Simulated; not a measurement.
```
CELL_PARAMETERS angstrom
      5.08176    -0.00153     0.13277
     -0.00021     5.08280     0.12428
      3.23601    -1.87739    25.09707
ATOMIC_POSITIONS crystal
  Si 0.10744 0.27796 0.16035
  Si 0.80940 0.82776 0.01855
  Si 0.66175 0.34567 0.08873
  Si 0.13463 0.79568 0.23197
  O  0.09876 0.49420 0.20981
  O  0.34851 0.34407 0.11323
  O  0.75045 0.63597 0.06856
  O  0.83214 0.27414 0.13508
  O  0.13756 0.98731 0.18245
  O  0.70303 0.12476 0.03827
  Si 0.88935 0.35769 0.44621
  Si 0.57968 0.89731 0.30324
  Si 0.44242 0.41455 0.37449
  Si 0.93383 0.87794 0.51772
  O  0.94767 0.58284 0.49020
  O  0.13121 0.35679 0.39598
  O  0.47929 0.70852 0.35194
  O  0.61180 0.40098 0.42356
  O  0.89573 0.85924 0.28116
  O  0.86686 0.07551 0.47365
  O  0.41753 0.83036 0.25374
  O  0.53930 0.20236 0.32521
  Hf 0.71374 0.57674 0.62678
  Hf 0.34303 0.09788 0.60343
  O  0.20695 0.94436 0.54042
  O  0.71677 0.87859 0.57391
  O  0.55562 0.37668 0.57168
  Hf 0.13154 0.53359 0.71332
  Hf 0.57312 0.03673 0.72980
  O  0.39252 0.81769 0.66452
  O  0.47258 0.31589 0.67593
  O  0.87576 0.81203 0.68968
  O  0.03157 0.35225 0.63836
  Hf 0.52990 0.54428 0.81863
  Hf 0.03904 0.06360 0.83424
  O  0.71885 0.92402 0.80189
  O  0.77900 0.37880 0.75037
  O  0.28186 0.78642 0.77073
  O  0.26559 0.28761 0.77601
  Hf 0.01674 0.50211 0.92694
  Hf 0.42362 0.02640 0.93781
  O  0.26455 0.78550 0.88017
  O  0.33051 0.27922 0.87404
  O  0.81778 0.12717 0.91300
  O  0.85925 0.48742 0.85181
  O  0.65589 0.70896 0.96920
  O  0.11328 0.80855 0.98696
  O  0.21738 0.31215 0.97516
```

The first 22 atoms are the substrate (SiO2-cr), the rest the film (cut from HfO2-t, then relaxed).

Calculation: PBE (plane waves to 420 eV, PAW). Spin–orbit coupling is left out; PBE gaps are too small against experiment. Its k-point mesh 5×5×1, Fermi–Dirac width 0.05 eV.

### Question
Describe the stack and the contacts at its interfaces, and give the slope of the mean potential energy in the substrate.

### Answer
A periodic stack without vacuum, built from tetragonal HfO2 (1 1 0) on alpha cristobalite (0 0 1), 2 anions of the cut taken off so that formal charges cancel (film strained to the substrate, faces as cut): substrate slab Si8O14, film Hf8O18, surface cells [[0, 1], [-1, 0]] and [[0, -1], [1, 0]], film strained by -3.4 and -0.3 %, faces Si/Si and O/O as cut (like faces can put a slab off its formula). On relaxing, the film left the tetragonal form: Hf atoms inside it have seven O neighbours instead of eight.
- interface area: 25.8 Å²
- period: 25.04 Å
- gaps between the outermost planes at the two interfaces: 0.57 and 0.79 Å
- Hf–Si contacts across the interfaces within 1.22 times the sum of covalent radii: 4, mean 3.19 Å
- O–Si contacts across the interfaces within 1.22 times the sum of covalent radii: 4, mean 1.64 Å
- spin-polarised check at this geometry: falls back to no moment
- slope of the mean potential energy in the substrate: +3.8 MV/cm × e
